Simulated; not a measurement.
Band offset of AlP/GaP (111) on GaAs by the potential line-up, from a (111) superlattice of 12 double layers of AlP and 3 of GaP (both in the zinc blende type), in-plane lattice that of GaAs; the cell holds Al12P15Ga3. Offsets are the edge of GaP less that of AlP.

Methods: PBE (plane waves to 420 eV, PAW); HSE06 (plane waves to 420 eV, PAW). Geometries and values that name no level are of the first. Scalar-relativistic, without spin–orbit coupling; PBE gaps are too small against experiment. Its k-point mesh 9×9×1, Fermi–Dirac width 0.01 eV. HSE06 ran on meshes of its own (6×6×2); its edges and gaps are taken over the mesh and over extra points off it, mostly where PBE has its edges.

| quantity (eV) | AlP | GaP |
|---|---|---|
| valence edge over the mean potential of the bulk, strained in plane to GaAs (HSE06) | 2.008 | 2.541 |
| conduction edge over the same (HSE06) | 4.072 | 3.959 |

In the superlattice the mean electrostatic potential energy in GaP lies -0.132 eV against that in AlP (PBE).

Work out the offsets.

Valence: 2.541 − (2.008) + (-0.132) = +0.401 eV. Conduction: 3.959 − (4.072) + (-0.132) = -0.245 eV.
